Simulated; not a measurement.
Defect migration in CsCl (Pm-3m): Cs vacancy, charge state -1. Method: PBE, PAW (plane waves to 420 eV).

Settings: 54 host sites, the relaxed PBE lattice, the Γ point alone, smearing 0.01 eV, spin-restricted, no image-charge correction. Static, classical nuclei. Spin-orbit coupling is left out. The charge state is imposed; whether it is stable for some Fermi level was not computed. Forms of the defect that were not tried may lie lower.

Barriers: single points on a 2×2×2 k-point mesh shifted by half a step at the bands' geometries.

Relaxed starting cell (atoms counted from 1):

```
CELL_PARAMETERS angstrom
     12.60877     0.00000     0.00000
      0.00000    12.60877     0.00000
      0.00000     0.00000    12.60877
ATOMIC_POSITIONS crystal
  Cs 0.99910 0.00021 0.31463
  Cs 0.99939 0.99975 0.68654
  Cs 0.00002 0.31466 0.99991
  Cs 0.99950 0.33321 0.33288
  Cs 0.99997 0.33268 0.66687
  Cs 0.99938 0.68561 0.00017
  Cs 0.00017 0.66731 0.33304
  Cs 0.00017 0.66663 0.66712
  Cs 0.31393 0.00011 0.00002
  Cs 0.33202 0.00014 0.33292
  Cs 0.33244 0.99999 0.66704
  Cs 0.33332 0.33307 0.00115
  Cs 0.33299 0.33388 0.33494
  Cs 0.33345 0.33350 0.66753
  Cs 0.33243 0.66689 0.00111
  Cs 0.33379 0.66660 0.33470
  Cs 0.33386 0.66640 0.66740
  Cs 0.68520 0.99962 0.00006
  Cs 0.66607 0.00006 0.33324
  Cs 0.66640 0.99991 0.66707
  Cs 0.66720 0.33254 0.00095
  Cs 0.66574 0.33355 0.33468
  Cs 0.66605 0.33369 0.66728
  Cs 0.66657 0.66671 0.00091
  Cs 0.66663 0.66653 0.33444
  Cs 0.66661 0.66624 0.66710
  Cl 0.17323 0.17387 0.17380
  Cl 0.16617 0.16703 0.50029
  Cl 0.17285 0.17351 0.82670
  Cl 0.16742 0.50023 0.16800
  Cl 0.16692 0.50023 0.50100
  Cl 0.16700 0.49970 0.83398
  Cl 0.17314 0.82649 0.17398
  Cl 0.16611 0.83340 0.50070
  Cl 0.17344 0.82614 0.82707
  Cl 0.49940 0.16643 0.16747
  Cl 0.49936 0.16698 0.50050
  Cl 0.49948 0.16654 0.83364
  Cl 0.50024 0.49959 0.16826
  Cl 0.50020 0.50017 0.50145
  Cl 0.50005 0.49974 0.83462
  Cl 0.49949 0.83275 0.16742
  Cl 0.49932 0.83353 0.50032
  Cl 0.49982 0.83304 0.83340
  Cl 0.82607 0.17384 0.17425
  Cl 0.83249 0.16686 0.50062
  Cl 0.82567 0.17346 0.82716
  Cl 0.83353 0.50033 0.16710
  Cl 0.83347 0.49999 0.50019
  Cl 0.83315 0.49991 0.83375
  Cl 0.82582 0.82665 0.17345
  Cl 0.83249 0.83292 0.49977
  Cl 0.82620 0.82616 0.82630
```
Cell charge -1.

End state 1 differs by these moves (Å; atoms that move under 0.08 Å are left out):

```json
[
 {"atom": "1", "element": "Cs", "Δx": "0.02", "Δy": "0.00", "Δz": "0.23"},
 {"atom": "2", "element": "Cs", "Δx": "0.01", "Δy": "0.00", "Δz": "-0.25"},
 {"atom": "3", "element": "Cs", "Δx": "0.01", "Δy": "0.23", "Δz": "0.00"},
 {"atom": "6", "element": "Cs", "Δx": "0.02", "Δy": "-0.23", "Δz": "0.01"},
 {"atom": "9", "element": "Cs", "Δx": "-3.72", "Δy": "0.00", "Δz": "0.00"},
 {"atom": "10", "element": "Cs", "Δx": "0.02", "Δy": "0.00", "Δz": "-0.23"},
 {"atom": "11", "element": "Cs", "Δx": "0.01", "Δy": "0.00", "Δz": "0.24"},
 {"atom": "12", "element": "Cs", "Δx": "0.01", "Δy": "-0.23", "Δz": "0.00"},
 {"atom": "15", "element": "Cs", "Δx": "0.01", "Δy": "0.24", "Δz": "-0.01"},
 {"atom": "18", "element": "Cs", "Δx": "-0.48", "Δy": "0.00", "Δz": "0.00"},
 {"atom": "27", "element": "Cl", "Δx": "-0.17", "Δy": "0.00", "Δz": "0.00"},
 {"atom": "29", "element": "Cl", "Δx": "-0.17", "Δy": "0.00", "Δz": "0.00"},
 {"atom": "33", "element": "Cl", "Δx": "-0.17", "Δy": "0.00", "Δz": "0.00"},
 {"atom": "35", "element": "Cl", "Δx": "-0.17", "Δy": "0.01", "Δz": "-0.01"},
 {"atom": "36", "element": "Cl", "Δx": "0.10", "Δy": "0.09", "Δz": "0.08"},
 {"atom": "38", "element": "Cl", "Δx": "0.09", "Δy": "0.09", "Δz": "-0.09"},
 {"atom": "42", "element": "Cl", "Δx": "0.09", "Δy": "-0.08", "Δz": "0.09"},
 {"atom": "44", "element": "Cl", "Δx": "0.09", "Δy": "-0.09", "Δz": "-0.08"},
 {"atom": "45", "element": "Cl", "Δx": "0.09", "Δy": "-0.09", "Δz": "-0.09"},
 {"atom": "47", "element": "Cl", "Δx": "0.09", "Δy": "-0.08", "Δz": "0.08"},
 {"atom": "51", "element": "Cl", "Δx": "0.09", "Δy": "0.09", "Δz": "-0.08"},
 {"atom": "53", "element": "Cl", "Δx": "0.10", "Δy": "0.09", "Δz": "0.09"}
]
```

### Question
Predict the forward and backward barriers to end state 1 from PBE, PAW.

### Answer
forward 0.30 eV, backward 0.30 eV; at the saddle point atom 9 has neighbours 4 Cl at 3.26 Å. The saddle point's order was not checked, and it lies on a symmetry element of the cell, where a band can be held.
